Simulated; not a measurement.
We look at the energy of the reaction as written. Reaction: 2 C (graphite) + 1/2 F2 (gas) + 1/2 H2 (gas) → cell A. A negative value means that the right-hand side lies lower.

Cell A: a sheet of composition C2HF laid out as a (111) plane of C (diamond, Fd-3m), 4 atoms, hexagonal cell of 2.52 Å (5.5 Å²), symmetry P3m1, 3.0 Å thick under 16 Å of vacuum, in-plane vectors held at the crystal's; planes from bottom to top: F | C × 2 | H, its two faces unlike (dipole correction applied); added, foreign or displaced atoms, above the top plane and below the bottom plane: H bound to 1 C at 1.10 Å; F bound to 1 C at 1.37 Å; a model cell; spin state with PBE: run without spin, k-point mesh 13×13×1.
```xyz
4
Lattice="2.5151 0.0000 0.0000 -1.2576 2.1781 0.0000 0.0000 0.0000 18.8870" Properties=species:S:1:pos:R:3 pbc="T T T"
C      0.0000     1.4521     9.8171
C      1.2576     0.7260     9.3369
H      0.0000     1.4521    10.9213
F      1.2576     0.7260     7.9630
```

Reference: C (graphite, P6₃/mmc), 4 atoms in the cell, k-point mesh 18×18×6 on the run's own vectors. Conventional cell: a = 2.465 Å, b = 2.465 Å, c = 6.742 Å, α = 90.00°, β = 90.00°, γ = 120.00°.

Reference: an isolated F2 molecule (singlet) in a box of 11 × 11 × 13 Å.

Reference: an isolated H2 molecule (singlet) in a box of 11 × 11 × 13 Å.

Plane-wave PAW calculations with the program, its default PAW set, cutoff 420 eV, 500 eV for r2SCAN. The structures are at rest with PBE+D3(BJ), within the held lattices; other levels are single points on them. HSE06 runs on coarser k-point meshes, mended by the PBE difference between the two meshes. Some cells are metallic or hold partly filled levels, where a hybrid on a coarse mesh is less sure. Neutral cells; Fermi-Dirac smearing of at most 0.05 eV in the solids, energies taken to zero width. The lattices are those relaxed with PBE+D3(BJ) or held as stated, so at other levels the solids can be strained, which adds to the spread. A dispersion term (D3(BJ), or D4 for r2SCAN) was computed beside these levels and is taken off wherever the name lacks it. Nuclei at rest; no vibrational terms. No correction for cell size. Cell A has symmetry P3m1 and got no random move, so less symmetric positions, which may lie lower, weren't tried.

Question: What value does r2SCAN+D4 give?

Answer: -2.02 eV, for 2 C (graphite) + 1/2 F2 (gas) + 1/2 H2 (gas) → cell A.

Question: What do the other levels give, and how wide is the spread?

Answer: 
```csv
Method,value (eV),less r2SCAN+D4
PBE,-1.81,0.21
PBE+D3(BJ),-1.79,0.23
r2SCAN,-2.05,-0.03
HSE06,-2.11,-0.09
```

The levels span 0.32 eV, from HSE06 (-2.11) to PBE+D3(BJ) (-1.79).
